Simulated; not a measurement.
# BaTiO3: biaxial strain −2.00 %, plane normal [111], relaxed out of plane

The parent structure is BaTiO₃ in the cubic perovskite structure (space group Pm-3m, No. 221; a = 4.019 Å). Axes: x, y, z lie along the cube axes.

One thing is altered: compressive biaxial strain of 2.00 % in the plane normal to [111], as in epitaxy on a mismatched substrate; the out-of-plane cell vector and the atoms relax.

Calculations: plane-wave PAW DFT at the PBE level (unnamed code 420 eV), spin-orbit coupling left out. Settings: 8×8×8 k-points, 0.05 eV Fermi–Dirac smearing.

The volume per atom drops by 0.38 Å³ to 12.61 Å³ and the space group becomes R-3m (No. 166) (base: Pm-3m (No. 221)). The energy grows by 12 meV/atom and the pressure (mean of the normal stresses, compression positive) goes from zero to 52.1 kbar. The band gap stays 1.78 eV and the gap character amounts to indirect, T → Γ. The smallest direct gap drops by 0.08 eV to 1.82 eV and the out-of-plane strain is +1.10 %. The ratio −ε⊥/ε∥ comes out as 0.55.

Final structure (turned so that z lies along the plane normal):

```
BaTiO3
1.0
    5.57038     0.00000     0.00000
    2.78519     4.82409     0.00000
    2.78519    -1.60803     2.34597
Ba Ti O
1 1 3
Direct
  0.00000   0.00000   0.00000
  0.00000   0.50000   0.50000
  0.50000   0.00000   0.00000
  0.00000   0.50000   0.00000
  0.50000   0.50000   0.00000
```

Whether these cells are dynamically stable was not tested. The final runs are not spin-polarised. Many cubic perovskites are stable only at high temperature; tilts and polar distortions were not tested. This is not the structure that BaTiO3 has at room temperature and ambient pressure. Labels are those of the standard path for the cell's own space group.
